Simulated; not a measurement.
The reference is P in the black-P type structure (space group Cmce, No. 64; a = 3.302 Å, b = 10.691 Å, c = 4.467 Å). Axes: x, y, z lie along a, b, c of the conventional cell.

Structures relaxed with r2SCAN+rVV10 (plane waves to 500 eV, PAW, no spin-orbit coupling).

Base:

Simulated powder pattern, Cu Kα, λ = 1.54184 Å (kinematic, ideal powder, no thermal factors, no anomalous dispersion; the 10 strongest lines at most, above 2 %, up to 2θ = 90°):

```json
[
 {"2θ (°)": "16.58", "I/Imax (%)": "40", "hkl": "(020)"},
 {"2θ (°)": "26.00", "I/Imax (%)": "56", "hkl": "(021)"},
 {"2θ (°)": "33.53", "I/Imax (%)": "36", "hkl": "(040)"},
 {"2θ (°)": "34.81", "I/Imax (%)": "100", "hkl": "(111)"},
 {"2θ (°)": "50.04", "I/Imax (%)": "17", "hkl": "(112)"},
 {"2θ (°)": "55.15", "I/Imax (%)": "36", "hkl": "(151)"},
 {"2θ (°)": "55.67", "I/Imax (%)": "12", "hkl": "(200)"},
 {"2θ (°)": "56.01", "I/Imax (%)": "33", "hkl": "(132)"},
 {"2θ (°)": "65.03", "I/Imax (%)": "13", "hkl": "(023)"},
 {"2θ (°)": "81.77", "I/Imax (%)": "11", "hkl": "(172)"}
]
```

After one change:

Simulated powder pattern, Cu Kα, λ = 1.54184 Å (kinematic, ideal powder, no thermal factors, no anomalous dispersion; the 14 strongest lines at most, above 2 %, up to 2θ = 90°):

```csv
2θ (°),I/Imax (%)
16.68,39
26.00,58
33.72,37
34.91,100
40.23,7.6
50.01,18
51.58,10
55.41,36
56.01,12
56.05,33
62.75,7.9
64.81,14
67.00,8.9
82.08,11
```

**Question.** Name the change that was made. (Under biaxial strain the cell length along the plane normal is relaxed; under uniaxial strain the other cell strains are held at zero.)
(A) isotropic strain −0.32 %
(B) uniaxial strain ε_zz = −1.95 %
(C) tensor shear ε_xy = −0.63 %
(D) biaxial strain −0.56 %, plane normal [001]

**Answer.** D, biaxial strain −0.56 %, plane normal [001]. Its volume per atom is 19.56 Å³ against 19.71 Å³, and its space group is Cmce (No. 64).

Each relaxation kept the symmetry of its starting cell; stability was not tested.

The program is an electronic-structure code.
